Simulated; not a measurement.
A bare SnTe wire along [100], square section, 8 atoms a period, stretched and compressed along its axis from its relaxed period of 6.494 Å, atoms relaxed at each length.

The numbers are results of PBE (plane waves to 420 eV, PAW), not measurements. Mesh 1×1×6. No spin polarisation. It repeats along c; a and b span vacuum. An idealised model, cut from the bulk lattice. Symmetry and one short period hold its shape; lower forms weren't sought. Values not marked SOC lack spin–orbit coupling. On relaxing, bonds broke or formed, so the name tells the start alone. Buckling under compression is shut out by symmetry and the short period. Energies are free energies at a Fermi–Dirac width of 0.02 eV, from the unstrained cell.

```json
[
 {"strain (%)": "-3.0", "energy (meV a period)": "+84", "axial force (nN)": "-1.47", "PBE gap (eV)": "1.10"},
 {"strain (%)": "-1.5", "energy (meV a period)": "+20", "axial force (nN)": "-0.67", "PBE gap (eV)": "1.12"},
 {"strain (%)": "0.0", "energy (meV a period)": "0", "axial force (nN)": "-0.01", "PBE gap (eV)": "1.14"},
 {"strain (%)": "+1.5", "energy (meV a period)": "+16", "axial force (nN)": "+0.53", "PBE gap (eV)": "1.15"},
 {"strain (%)": "+3.0", "energy (meV a period)": "+63", "axial force (nN)": "+0.97", "PBE gap (eV)": "1.17"},
 {"strain (%)": "+6.0", "energy (meV a period)": "+222", "axial force (nN)": "+1.60", "PBE gap (eV)": "1.18"}
]
```

The slope of the force at zero strain is 40 nN.
